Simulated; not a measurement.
Start of a relaxation of BaZr(S,Se)3 alloy cell Ba4Zr4S3Se9 (GdFeO3-type perovskite start), prepared with a machine-learned potential:

```yaml
crystal:
  lattice:
    - [-0.08735, -0.01340, 7.27021]
    - [7.54746, -0.01915, -0.08975]
    - [-0.02669, 10.47207, -0.01888]
  atoms:
    - { symbol: Ba, position: [0.02705, 0.06875, 0.24133] }
    - { symbol: Ba, position: [0.96672, 0.92986, 0.75712] }
    - { symbol: Ba, position: [0.52595, 0.42712, 0.75140] }
    - { symbol: Ba, position: [0.48957, 0.57166, 0.24766] }
    - { symbol: Zr, position: [0.50989, 0.00979, 0.00007] }
    - { symbol: Zr, position: [0.00745, 0.51292, 0.01143] }
    - { symbol: Zr, position: [0.99207, 0.49892, 0.48101] }
    - { symbol: Zr, position: [0.49280, 0.00074, 0.50109] }
    - { symbol: Se, position: [0.58485, 0.99708, 0.24991] }
    - { symbol: Se, position: [0.41316, 0.00229, 0.75231] }
    - { symbol: Se, position: [0.08088, 0.51606, 0.75564] }
    - { symbol: S, position: [0.91938, 0.47497, 0.24558] }
    - { symbol: S, position: [0.79045, 0.20317, 0.95810] }
    - { symbol: S, position: [0.20073, 0.78990, 0.04691] }
    - { symbol: Se, position: [0.29851, 0.29722, 0.04081] }
    - { symbol: Se, position: [0.70126, 0.70390, 0.96881] }
    - { symbol: Se, position: [0.69948, 0.70042, 0.53510] }
    - { symbol: Se, position: [0.29992, 0.29864, 0.45936] }
    - { symbol: Se, position: [0.19764, 0.79381, 0.45014] }
    - { symbol: Se, position: [0.80225, 0.20278, 0.54621] }
```

These are PBE (plane waves to 420 eV, PAW) values and carry that method's errors. No spin–orbit coupling. Its k-point mesh 3×3×2, Fermi–Dirac width 0.01 eV.

Held fixed: nothing of the cell; free forces relaxed under 0.03 eV/Å.

### Question
What does it relax into, and how much energy is released?

### Answer
The energy falls by 0.234 eV, and the end has space group P1.

```yaml
crystal:
  lattice:
    - [-0.05387, -0.00746, 7.22900]
    - [7.47426, -0.02319, -0.05539]
    - [-0.03233, 10.35011, -0.01063]
  atoms:
    - { symbol: Ba, position: [0.01809, 0.06529, 0.24115] }
    - { symbol: Ba, position: [0.97531, 0.93761, 0.75834] }
    - { symbol: Ba, position: [0.51714, 0.43004, 0.75107] }
    - { symbol: Ba, position: [0.49572, 0.56409, 0.24758] }
    - { symbol: Zr, position: [0.51696, 0.01328, 0.00092] }
    - { symbol: Zr, position: [0.01201, 0.52055, 0.00878] }
    - { symbol: Zr, position: [0.99430, 0.50812, 0.49181] }
    - { symbol: Zr, position: [0.49670, 0.00819, 0.50109] }
    - { symbol: Se, position: [0.57181, 0.99463, 0.25032] }
    - { symbol: Se, position: [0.42252, 0.99320, 0.75163] }
    - { symbol: Se, position: [0.06768, 0.50523, 0.75095] }
    - { symbol: S, position: [0.92870, 0.48061, 0.24851] }
    - { symbol: S, position: [0.78912, 0.20681, 0.96433] }
    - { symbol: S, position: [0.20772, 0.78869, 0.04179] }
    - { symbol: Se, position: [0.29216, 0.29119, 0.03630] }
    - { symbol: Se, position: [0.70059, 0.70145, 0.96676] }
    - { symbol: Se, position: [0.69538, 0.69839, 0.53405] }
    - { symbol: Se, position: [0.29816, 0.29823, 0.46113] }
    - { symbol: Se, position: [0.19763, 0.79708, 0.45625] }
    - { symbol: Se, position: [0.80230, 0.19733, 0.53725] }
```
